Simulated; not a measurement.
AlAs (zinc blende, strained to Imm2), PBE with spin-orbit coupling, rigid bands: Condition of this run: uniaxial stress along [110] of -3.6 GPa (compression positive) (the target of the relaxation). band gap 1.10 eV, N_c = 7.27e18 cm⁻³ and N_v = 7.14e18 cm⁻³ at 300 K, conductivity masses along y (a = (0.05, 2.89, 2.78) Å; b = (2.89, 0.05, 2.78) Å; c = (2.94, 2.94, 0.00) Å) of 0.272 mₑ (electrons) and 0.497 mₑ (holes). Take k_BT = 0.02585 eV.

### Question
What built-in voltage has an abrupt junction with N_A = 1e16 and N_D = 1e17 cm⁻³, all dopants ionised?

### Answer
V_bi = E_g/e − (k_BT/e) ln(N_c N_v/(N_A N_D)) = 1.10 − 0.02585 × 10.86 = 0.82 V. It follows the computed gap one for one.

### Question
Find the intrinsic carrier density and the intrinsic Fermi level.

### Answer
n_i = √(N_c N_v) exp(−E_g/2k_BT) = 7.20e18 × exp(−1.10/(2 × 0.02585)) = 4.1e9 cm⁻³. The level lies (k_BT/2) ln(N_v/N_c) = 0 meV from mid-gap (positive towards the conduction band). Each 0.1 eV added to the gap lowers n_i by a factor of 6.9.

### Question
A film of it is 5 nm thick, with its normal along y. Estimate the confinement energies in an infinite well.

### Answer
ħ²π²/(2m t²) = 0.376 eV·nm²/(m/mₑ × t²) gives 55.3 meV for electrons and 30.3 meV for holes, so the gap would widen to about 1.19 eV. Finite barriers and nonparabolic bands lower this, and with several valleys or bands the heaviest mass along the normal sets the lowest level, not this average.

Rigid, parabolic bands with the computed gap; masses take one relaxation time for all states. Geometry: cell and atoms relaxed with PBEsol.
